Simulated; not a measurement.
K2S, response to strain

Start from K₂S in the anti-fluorite structure (space group Fm-3m, No. 225).

```
K2S
1.0
    0.00000     3.73098     3.73098
    3.73098     0.00000     3.73098
    3.73098     3.73098     0.00000
K S
2 1
Cartesian
  1.86549   1.86549   1.86549
  5.59647   5.59647   5.59647
  0.00000   0.00000   0.00000
```

Cartesian axes are those of the cell as printed.

Strains are applied to the cell and any free atomic positions relax; under biaxial strain the out-of-plane vector relaxes too.

Computed with PBE/PAW, no SOC.

| biaxial strain, plane normal [111], relaxed out of plane (%) | out-of-plane strain (%) |
|---|---|
| -2.5 | 2.28 |
| -2.08 | 1.88 |
| -1.67 | ? |
| -1.25 | 1.10 |
| -0.83 | 0.73 |
| -0.42 | 0.38 |
| 0 | 0.00 |

**Question.** Fit ε⊥ = −νε + γε² (strains in %) to the rows shown and predict the withheld row.

**Answer.** Least squares on the printed values gives ν = 0.86 (the biaxial Poisson response) and γ = 0.020 (largest residual 0.01 %); this predicts 1.50 %, and the run gives 1.50 %, in agreement.

No phonon test of stability was made.
